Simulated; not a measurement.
ZnS, carrier doping

Consider ZnS in the wurtzite structure (space group P6_3mc, No. 186; a = 3.845 Å, c = 6.306 Å).

Carriers are added at fixed cell with a uniform background; the Fermi–Dirac width is that of 300 K.

Levels (PAW): PBE (420 eV, scalar-relativistic without spin-orbit coupling); r2SCAN (500 eV, spin-orbit coupling left out).

The base cell above is that of PBE; each level relaxes its own structures.

| case | gap between the host's bands, PBE | gap between the host's bands, r2SCAN |
|---|---|---|
| electrons 1.0×10^21 cm⁻³ | 2.05 eV | 2.76 eV |
| electrons 1.5×10^21 cm⁻³ | 2.05 eV | 2.75 eV |
| electrons 2.0×10^21 cm⁻³ | 2.04 eV | 2.74 eV |
| electrons 7.0×10^21 cm⁻³ | 1.94 eV | 2.66 eV |
| holes 1.0×10^21 cm⁻³ | 2.11 eV | 2.81 eV |
| holes 1.5×10^21 cm⁻³ | 2.12 eV | 2.82 eV |
| holes 2.0×10^21 cm⁻³ | 2.14 eV | 2.83 eV |
| holes 7.0×10^21 cm⁻³ | 2.28 eV | 2.97 eV |

PBE lies below r2SCAN in every row, by about 0.7 eV. Near ties aside, they put the cases in the same order.

Charged cell with a jellium background: band edges are those of the host's band count, energies are not comparable with the neutral cell, and many-body gap narrowing is missing. Stability against distortions was not tested.
